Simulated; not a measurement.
The parent structure is Na in the diamond structure (space group Fd-3m, No. 227; a = 7.584 Å; a hypothetical phase, not in the database extracts checked). Axes: x, y, z lie along the cube axes.

(Cell as relaxed with PBE.)

Levels (PAW): PBE (420 eV, without spin-orbit coupling); PBEsol (420 eV, spin-orbit coupling left out).

Each level relaxes its own structure.

| base | PBE | PBEsol |
|---|---|---|
| volume per atom | 54.53 Å³ | 52.51 Å³ |
| lattice parameter a | 7.584 Å | 7.489 Å |
| band gap | zero | zero |

One thing is altered: a free-standing slab of 4 layers (8 atoms, 2 a layer) is cut normal to [110], with 15 Å of vacuum and the in-plane cell held at bulk.

| quantity | PBE | PBEsol |
|---|---|---|
| excess energy per area of both faces (slab less bulk energy over the cell's area: twice a surface energy) (uncertain by up to 0.03 J/m²) | 0.14 J/m² | (withheld) |
| shortest interatomic distance | 3.431 Å | (withheld) |
| band gap | zero | (withheld) |

### Question
What does PBEsol give?

### Answer

- excess energy per area of both faces (slab less bulk energy over the cell's area: twice a surface energy) (uncertain by up to 0.03 J/m²), PBEsol: 0.15 J/m²
- shortest interatomic distance, PBEsol: 3.418 Å
- band gap, PBEsol: zero

PBE's shortest interatomic distance lies 0.013 Å above PBEsol's (0.4 %); the two agree on the band gap. Neither level is exact; PBEsol is the comparison here, not a measurement.

The excess energy carries the mismatch between the slab's and the bulk's meshes. Whether these cells are dynamically stable was not tested.
